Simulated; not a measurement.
Si3N4, response to strain

Base system: Si₃N₄ (space group I-43d, No. 220; a = 6.4548 Å), a cubic form with Si bonded to four N, not the ordinary α or β phase nor the spinel γ phase. Axes: x, y, z lie along the cube axes.

Strains are applied to the cell, with its other strains held at zero, and any free atomic positions relax.

Computed with PBEsol, no spin-orbit coupling.

```json
[
 {"case": "base", "pressure": "0.00 GPa", "band gap": "3.97 eV", "gap character": "indirect, k = (0, 1/3, 1/3) in the run's primitive reciprocal basis → Γ–H (50 % along)", "space group": "I-43d (No. 220)"},
 {"case": "isotropic strain +1.40 %", "pressure": "-10.07 GPa", "band gap": "3.81 eV", "gap character": "indirect, k = (0, 1/3, 1/3) in the run's primitive reciprocal basis → a point along ⟨100⟩, about 0.3 Å⁻¹ from Γ", "space group": "I-43d (No. 220)"},
 {"case": "uniaxial strain ε_yy = +2.11 %", "pressure": "-5.30 GPa", "band gap": "3.88 eV", "gap character": "indirect, k = (0, 1/3, 1/3) in the run's primitive reciprocal basis → k = (0.167, -0.167, 0.167) in the run's primitive reciprocal basis", "space group": "I-42d (No. 122)"},
 {"case": "tensor shear ε_yz = +3.16 %", "pressure": "0.35 GPa", "band gap": "3.56 eV", "gap character": "indirect, k = (1/3, 0, 1/3) in the run's primitive reciprocal basis → Γ–Y (40 % along)", "space group": "Fdd2 (No. 43)"}
]
```

Whether these cells are dynamically stable was not tested. k-point labels follow each cell's own Brillouin zone.
